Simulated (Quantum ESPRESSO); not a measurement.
Quantum ESPRESSO run on TiO2 (Pbca, 24 atoms in the cell): self-consistent single point.

Computed with PBEsol, GBRV 1.5 ultrasoft (PBESOL) pseudopotentials (plane waves; Quantum ESPRESSO).

```yaml
crystal:
  lattice:
    - [5.24026, 0.00000, 0.00000]
    - [0.00000, 9.35694, 0.00000]
    - [0.00000, 0.00000, 5.55575]
  atoms:
    - { symbol: Ti, position: [0.13791, 0.37103, 0.40258] }
    - { symbol: Ti, position: [0.86209, 0.62897, 0.59742] }
    - { symbol: Ti, position: [0.36209, 0.62897, 0.90258] }
    - { symbol: Ti, position: [0.63791, 0.37103, 0.09742] }
    - { symbol: Ti, position: [0.63791, 0.12897, 0.59742] }
    - { symbol: Ti, position: [0.36209, 0.87103, 0.40258] }
    - { symbol: Ti, position: [0.86209, 0.87103, 0.09742] }
    - { symbol: Ti, position: [0.13791, 0.12897, 0.90258] }
    - { symbol: O, position: [0.46471, 0.26971, 0.38999] }
    - { symbol: O, position: [0.53529, 0.73029, 0.61001] }
    - { symbol: O, position: [0.03529, 0.73029, 0.88999] }
    - { symbol: O, position: [0.96471, 0.26971, 0.11001] }
    - { symbol: O, position: [0.96471, 0.23029, 0.61001] }
    - { symbol: O, position: [0.03529, 0.76971, 0.38999] }
    - { symbol: O, position: [0.53529, 0.76971, 0.11001] }
    - { symbol: O, position: [0.46471, 0.23029, 0.88999] }
    - { symbol: O, position: [0.81663, 0.01048, 0.85119] }
    - { symbol: O, position: [0.18337, 0.98952, 0.14881] }
    - { symbol: O, position: [0.68337, 0.98952, 0.35119] }
    - { symbol: O, position: [0.31663, 0.01048, 0.64881] }
    - { symbol: O, position: [0.31663, 0.48952, 0.14881] }
    - { symbol: O, position: [0.68337, 0.51048, 0.85119] }
    - { symbol: O, position: [0.18337, 0.51048, 0.64881] }
    - { symbol: O, position: [0.81663, 0.48952, 0.35119] }
```

Reference input (self-consistent single point, DFT, PBEsol, plane waves, GBRV 1.5 ultrasoft (PBESOL) pseudopotentials): ecutwfc = 50 Ry; ecutrho = 400 Ry; occupations = fixed; potentials = {Ti: ti_pbesol_v1.4.uspp.F.UPF, O: o_pbesol_v1.2.uspp.F.UPF}; K_POINTS = automatic 3 2 3 1 1 1; nbnd = 102; conv_thr = 1e-10 Ry. This run's input differs from it in these lines:

```diff
@@ -12,4 +12,4 @@
     ntyp = 2,
-    ecutwfc = 50,
-    ecutrho = 400,
+    ecutwfc = 35,
+    ecutrho = 280,
     occupations = 'fixed',
```

The program printed (abridged):

```
     Self-consistent Calculation

     iteration #  1     ecut=    35.00 Ry     beta= 0.70

     negative rho (up, down):  1.594E-02 0.000E+00

     total energy              =   -1469.09806925 Ry
     estimated scf accuracy    <       4.80908219 Ry

     iteration #  2     ecut=    35.00 Ry     beta= 0.70

     negative rho (up, down):  4.386E-03 0.000E+00

     total energy              =   -1456.40822350 Ry
     estimated scf accuracy    <     122.65448165 Ry

     iteration #  3     ecut=    35.00 Ry     beta= 0.70

     negative rho (up, down):  4.895E-03 0.000E+00

     total energy              =   -1472.03222591 Ry
     estimated scf accuracy    <       1.36397976 Ry

   [... 18 blocks of this kind left out ...]

     iteration # 22     ecut=    35.00 Ry     beta= 0.70

     negative rho (up, down):  7.546E-03 0.000E+00

     total energy              =   -1471.90450526 Ry
     estimated scf accuracy    <          3.0E-10 Ry

     iteration # 23     ecut=    35.00 Ry     beta= 0.70

     negative rho (up, down):  7.546E-03 0.000E+00
     End of self-consistent calculation

     highest occupied, lowest unoccupied level (ev):     7.1959    9.7764

!    total energy              =   -1471.90450526 Ry
     estimated scf accuracy    <          9.2E-11 Ry

     convergence has been achieved in  23 iterations

     negative rho (up, down):  7.546E-03 0.000E+00

     Forces acting on atoms (cartesian axes, Ry/au):

     atom    1 type  1   force =     0.00016917    0.00702495    0.00511591
     atom    2 type  1   force =    -0.00016917   -0.00702495   -0.00511591
     atom    3 type  1   force =    -0.00016917   -0.00702495    0.00511591
     atom    4 type  1   force =     0.00016917    0.00702495   -0.00511591
     atom    5 type  1   force =     0.00016917   -0.00702495   -0.00511591
     atom    6 type  1   force =    -0.00016917    0.00702495    0.00511591
   [... lines left out ...]
     Total force =     0.053374     Total SCF correction =     0.000005
   [... lines left out ...]

     negative rho (up, down):  7.546E-03 0.000E+00
          total   stress  (Ry/bohr**3)                   (kbar)     P=     -145.93
  -0.00101830   0.00000000   0.00000000         -149.80        0.00        0.00
   0.00000000  -0.00099386   0.00000000            0.00     -146.20        0.00
   0.00000000   0.00000000  -0.00096388            0.00        0.00     -141.79

   JOB DONE.
```

The run converged in 23 iterations. Against the reference run the free energy rises by 11.4 meV/atom, the pressure goes from -13.38 to -14.59 GPa, the largest force moves little (0.395 to 0.394 eV/Å) and the gap on the mesh stays at 2.580 eV.

The starting cell comes from a database of computed structures (which also holds hypothetical and non-ambient phases and stackings), without a prior relaxation at this level. Its lattice was rescaled by a random factor within 2.5 % of one. At the lowered cutoff the pressure carries the error of an incomplete plane-wave basis. The shifted mesh does not hold Γ, so a gap read on it misses any band edge there.

Cost on one core of a shared machine: roughly 2 min.
